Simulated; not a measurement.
Base system: BAsO₄ (space group I-4, No. 82; a = 4.511 Å, c = 6.799 Å).

Levels (PAW): PBEsol (420 eV, spin-orbit coupling left out); r2SCAN (500 eV, no spin-orbit coupling); HSE06 (420 eV, scalar-relativistic without spin-orbit coupling).

One geometry, relaxed with PBEsol, under each level:

```csv
level,band gap,lowest conduction level above the VBM at special points,pressure
PBEsol,4.59 eV,Γ 4.59 eV; N 5.61 eV; X 5.67 eV; P 5.67 eV,0.00 GPa
r2SCAN,___,___,___
HSE06,6.65 eV,Γ 6.65 eV; N 7.81 eV; X 7.88 eV,–
```

Problem. Give the withheld r2SCAN results.

Solution. 
- r2SCAN, band gap: 5.32 eV
- r2SCAN, lowest conduction level above the VBM at special points: Γ 5.32 eV; N 6.40 eV; X 6.46 eV; P 6.46 eV
- r2SCAN, pressure: -2.54 GPa

Single points use the geometry relaxed with PBEsol. Their cutoffs differ, which shifts pressures a little. HSE06 was sampled on its mesh, a few special points and the semilocal edge points, so its gap is an upper bound. No phonon test of stability was made.
